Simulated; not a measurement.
Defect: interstitial Cl in rock-salt NaCl, charge state -1. Calculation: PBE, PAW (plane waves to 420 eV).

Settings: 64 host sites, the relaxed PBE lattice, the Γ point alone, smearing 0.01 eV, spin-restricted, no image-charge correction. Static, classical nuclei. The charge state is imposed; whether it is stable for some Fermi level was not computed. Sites that were not tried may lie lower.

Barriers: single points on a 2×2×2 k-point mesh shifted by half a step at the bands' geometries.

Relaxed starting cell (atoms counted from 1):

```yaml
crystal:
  lattice:
    - [11.39490, 0.00000, 0.00000]
    - [0.00000, 11.39490, 0.00000]
    - [0.00000, 0.00000, 11.39490]
  atoms:
    - { symbol: Na, position: [0.99925, 0.99928, 0.99967] }
    - { symbol: Na, position: [0.00023, 0.00021, 0.50188] }
    - { symbol: Na, position: [0.00024, 0.50150, 0.00057] }
    - { symbol: Na, position: [0.00774, 0.49631, 0.49675] }
    - { symbol: Na, position: [0.50145, 0.00033, 0.00070] }
    - { symbol: Na, position: [0.49642, 0.00768, 0.49694] }
    - { symbol: Na, position: [0.49640, 0.49645, 0.00807] }
    - { symbol: Na, position: [0.49766, 0.49732, 0.49777] }
    - { symbol: Cl, position: [0.25055, 0.99998, 0.00034] }
    - { symbol: Cl, position: [0.24409, 0.00639, 0.50024] }
    - { symbol: Cl, position: [0.24417, 0.49983, 0.00671] }
    - { symbol: Cl, position: [0.25020, 0.50007, 0.50046] }
    - { symbol: Cl, position: [0.75038, 0.00695, 0.00734] }
    - { symbol: Cl, position: [0.75034, 0.00030, 0.50049] }
    - { symbol: Cl, position: [0.75034, 0.50016, 0.00074] }
    - { symbol: Cl, position: [0.78199, 0.46751, 0.46784] }
    - { symbol: Na, position: [0.99945, 0.25080, 0.25122] }
    - { symbol: Na, position: [0.00022, 0.25052, 0.74935] }
    - { symbol: Na, position: [0.00024, 0.74893, 0.25087] }
    - { symbol: Na, position: [0.00862, 0.75411, 0.75448] }
    - { symbol: Na, position: [0.50134, 0.25046, 0.25080] }
    - { symbol: Na, position: [0.49638, 0.24248, 0.75412] }
    - { symbol: Na, position: [0.49620, 0.75372, 0.24272] }
    - { symbol: Na, position: [0.49562, 0.75441, 0.75495] }
    - { symbol: Cl, position: [0.25045, 0.25047, 0.25084] }
    - { symbol: Cl, position: [0.24403, 0.24422, 0.75088] }
    - { symbol: Cl, position: [0.24396, 0.75049, 0.24451] }
    - { symbol: Cl, position: [0.25019, 0.75053, 0.75088] }
    - { symbol: Cl, position: [0.75048, 0.24402, 0.24435] }
    - { symbol: Cl, position: [0.75036, 0.25041, 0.75078] }
    - { symbol: Cl, position: [0.75030, 0.75040, 0.25065] }
    - { symbol: Cl, position: [0.78412, 0.78412, 0.78481] }
    - { symbol: Na, position: [0.25087, 0.99945, 0.25133] }
    - { symbol: Na, position: [0.25039, 0.00043, 0.74938] }
    - { symbol: Na, position: [0.25043, 0.50133, 0.25079] }
    - { symbol: Na, position: [0.24220, 0.49651, 0.75410] }
    - { symbol: Na, position: [0.74893, 0.00028, 0.25084] }
    - { symbol: Na, position: [0.75397, 0.00868, 0.75450] }
    - { symbol: Na, position: [0.75377, 0.49631, 0.24244] }
    - { symbol: Na, position: [0.75447, 0.49636, 0.75507] }
    - { symbol: Cl, position: [0.99987, 0.99986, 0.25099] }
    - { symbol: Cl, position: [0.00685, 0.00698, 0.75080] }
    - { symbol: Cl, position: [0.00637, 0.49975, 0.24448] }
    - { symbol: Cl, position: [0.00035, 0.50018, 0.75074] }
    - { symbol: Cl, position: [0.49978, 0.00638, 0.24459] }
    - { symbol: Cl, position: [0.50001, 0.00046, 0.75082] }
    - { symbol: Cl, position: [0.50009, 0.50008, 0.25050] }
    - { symbol: Cl, position: [0.46771, 0.46801, 0.78225] }
    - { symbol: Na, position: [0.25083, 0.25092, 0.99985] }
    - { symbol: Na, position: [0.25046, 0.25046, 0.50172] }
    - { symbol: Na, position: [0.25038, 0.74904, 0.00077] }
    - { symbol: Na, position: [0.24209, 0.75369, 0.49684] }
    - { symbol: Na, position: [0.74896, 0.25046, 0.00056] }
    - { symbol: Na, position: [0.75379, 0.24209, 0.49674] }
    - { symbol: Na, position: [0.75394, 0.75411, 0.00927] }
    - { symbol: Na, position: [0.75445, 0.75445, 0.49588] }
    - { symbol: Cl, position: [0.99988, 0.25059, 0.00027] }
    - { symbol: Cl, position: [0.00639, 0.24409, 0.50018] }
    - { symbol: Cl, position: [0.00686, 0.75040, 0.00739] }
    - { symbol: Cl, position: [0.00028, 0.75032, 0.50049] }
    - { symbol: Cl, position: [0.49976, 0.24426, 0.00671] }
    - { symbol: Cl, position: [0.50008, 0.25010, 0.50044] }
    - { symbol: Cl, position: [0.49998, 0.75040, 0.00081] }
    - { symbol: Cl, position: [0.46747, 0.78200, 0.46814] }
    - { symbol: Cl, position: [0.62672, 0.62688, 0.62688] }
```
Cell charge -1.

End state 1 differs by these moves (Å; atoms that move under 0.08 Å are left out):

| atom | element | Δx | Δy | Δz |
|---|---|---|---|---|
| 4 | Na | 0.01 | 0.08 | 0.00 |
| 6 | Na | 0.00 | -0.18 | 0.00 |
| 7 | Na | 0.00 | 0.08 | 0.01 |
| 8 | Na | -0.02 | 0.08 | -0.02 |
| 10 | Cl | 0.00 | -0.14 | 0.00 |
| 13 | Cl | 0.00 | -0.15 | -0.01 |
| 16 | Cl | 0.01 | 0.73 | 0.00 |
| 18 | Na | 0.09 | -0.05 | 0.05 |
| 20 | Na | -0.10 | -0.04 | -0.06 |
| 21 | Na | -0.05 | -0.05 | -0.10 |
| 23 | Na | 0.06 | -0.04 | 0.09 |
| 25 | Cl | -0.07 | -0.01 | -0.07 |
| 26 | Cl | 0.07 | 0.06 | 0.00 |
| 27 | Cl | 0.07 | -0.01 | 0.07 |
| 28 | Cl | -0.08 | 0.07 | 0.00 |
| 29 | Cl | 0.00 | 0.07 | 0.07 |
| 30 | Cl | 0.37 | -0.37 | 0.36 |
| 31 | Cl | 0.00 | 0.07 | -0.07 |
| 32 | Cl | -0.38 | -0.39 | -0.39 |
| 36 | Na | 0.00 | 0.08 | 0.00 |
| 38 | Na | 0.00 | -0.19 | 0.00 |
| 39 | Na | 0.00 | 0.08 | 0.00 |
| 40 | Na | 0.00 | 0.09 | 0.00 |
| 42 | Cl | -0.01 | -0.15 | 0.00 |
| 45 | Cl | 0.00 | -0.14 | 0.00 |
| 48 | Cl | -0.02 | 0.75 | 0.03 |
| 50 | Na | -0.09 | -0.05 | -0.06 |
| 52 | Na | 0.09 | -0.04 | 0.06 |
| 53 | Na | 0.06 | -0.05 | 0.09 |
| 55 | Na | -0.06 | -0.05 | -0.10 |
| 57 | Cl | 0.07 | -0.01 | 0.07 |
| 58 | Cl | -0.07 | 0.07 | 0.00 |
| 59 | Cl | -0.08 | -0.01 | -0.08 |
| 60 | Cl | 0.07 | 0.07 | 0.00 |
| 61 | Cl | 0.00 | 0.06 | -0.07 |
| 62 | Cl | -0.36 | -0.37 | -0.37 |
| 63 | Cl | 0.00 | 0.07 | 0.07 |
| 64 | Cl | 0.37 | -0.36 | 0.37 |
| 65 | Cl | -0.03 | -2.85 | 0.00 |

Problem. Estimate the forward and backward barriers to end state 1 that PBE, PAW returns for this input.

Solution. forward 0.45 eV, backward 0.45 eV; at the saddle point atom 65 has neighbours Cl at 2.98, Cl at 2.99; 2 Na at 2.44, 2 Na at 3.12 Å. The saddle point's order was not checked, and it lies on a symmetry element of the cell, where a band can be held.

End state 2 differs by these moves (Å; atoms that move under 0.08 Å are left out):

```json
[
 {"atom": "2", "element": "Na", "Δx": "0.09", "Δy": "0.05", "Δz": "-0.06"},
 {"atom": "4", "element": "Na", "Δx": "-0.09", "Δy": "0.05", "Δz": "0.06"},
 {"atom": "5", "element": "Na", "Δx": "-0.06", "Δy": "0.05", "Δz": "0.08"},
 {"atom": "7", "element": "Na", "Δx": "0.06", "Δy": "0.05", "Δz": "-0.08"},
 {"atom": "9", "element": "Cl", "Δx": "-0.07", "Δy": "0.01", "Δz": "0.07"},
 {"atom": "10", "element": "Cl", "Δx": "0.07", "Δy": "-0.06", "Δz": "0.00"},
 {"atom": "11", "element": "Cl", "Δx": "0.07", "Δy": "0.01", "Δz": "-0.07"},
 {"atom": "12", "element": "Cl", "Δx": "-0.07", "Δy": "-0.06", "Δz": "0.00"},
 {"atom": "13", "element": "Cl", "Δx": "0.00", "Δy": "-0.07", "Δz": "-0.08"},
 {"atom": "14", "element": "Cl", "Δx": "0.36", "Δy": "0.38", "Δz": "-0.37"},
 {"atom": "15", "element": "Cl", "Δx": "0.00", "Δy": "-0.07", "Δz": "0.08"},
 {"atom": "16", "element": "Cl", "Δx": "-0.36", "Δy": "0.38", "Δz": "0.37"},
 {"atom": "20", "element": "Na", "Δx": "0.00", "Δy": "-0.08", "Δz": "0.00"},
 {"atom": "22", "element": "Na", "Δx": "0.00", "Δy": "0.18", "Δz": "0.00"},
 {"atom": "24", "element": "Na", "Δx": "0.00", "Δy": "-0.09", "Δz": "0.00"},
 {"atom": "26", "element": "Cl", "Δx": "0.00", "Δy": "0.14", "Δz": "0.00"},
 {"atom": "29", "element": "Cl", "Δx": "0.00", "Δy": "0.15", "Δz": "0.00"},
 {"atom": "32", "element": "Cl", "Δx": "0.00", "Δy": "-0.77", "Δz": "0.00"},
 {"atom": "34", "element": "Na", "Δx": "-0.09", "Δy": "0.04", "Δz": "0.05"},
 {"atom": "36", "element": "Na", "Δx": "0.09", "Δy": "0.04", "Δz": "-0.05"},
 {"atom": "37", "element": "Na", "Δx": "0.06", "Δy": "0.05", "Δz": "-0.10"},
 {"atom": "39", "element": "Na", "Δx": "-0.06", "Δy": "0.05", "Δz": "0.10"},
 {"atom": "41", "element": "Cl", "Δx": "0.07", "Δy": "0.01", "Δz": "-0.07"},
 {"atom": "42", "element": "Cl", "Δx": "-0.07", "Δy": "-0.07", "Δz": "0.00"},
 {"atom": "43", "element": "Cl", "Δx": "-0.07", "Δy": "0.01", "Δz": "0.07"},
 {"atom": "44", "element": "Cl", "Δx": "0.07", "Δy": "-0.07", "Δz": "0.00"},
 {"atom": "45", "element": "Cl", "Δx": "0.00", "Δy": "-0.06", "Δz": "0.07"},
 {"atom": "46", "element": "Cl", "Δx": "-0.37", "Δy": "0.37", "Δz": "0.36"},
 {"atom": "47", "element": "Cl", "Δx": "0.00", "Δy": "-0.06", "Δz": "-0.07"},
 {"atom": "48", "element": "Cl", "Δx": "0.37", "Δy": "0.37", "Δz": "-0.36"},
 {"atom": "54", "element": "Na", "Δx": "0.00", "Δy": "0.19", "Δz": "0.00"},
 {"atom": "55", "element": "Na", "Δx": "0.00", "Δy": "-0.08", "Δz": "0.00"},
 {"atom": "56", "element": "Na", "Δx": "0.00", "Δy": "-0.09", "Δz": "0.00"},
 {"atom": "58", "element": "Cl", "Δx": "0.00", "Δy": "0.14", "Δz": "0.00"},
 {"atom": "61", "element": "Cl", "Δx": "0.00", "Δy": "0.14", "Δz": "0.00"},
 {"atom": "64", "element": "Cl", "Δx": "0.00", "Δy": "-0.72", "Δz": "0.00"},
 {"atom": "65", "element": "Cl", "Δx": "0.00", "Δy": "2.81", "Δz": "0.00"}
]
```

In the ideal host this hop to an adjacent void is equivalent by symmetry to the one to end state 1, and PBE, PAW returns the same barriers: forward 0.45 eV, backward 0.45 eV; at the saddle point atom 65 has neighbours Cl at 2.98, Cl at 2.99; 2 Na at 2.44, Na at 3.12, Na at 3.14, Na at 3.15 Å. The saddle point's order was not checked, and it lies on a symmetry element of the cell, where a band can be held.
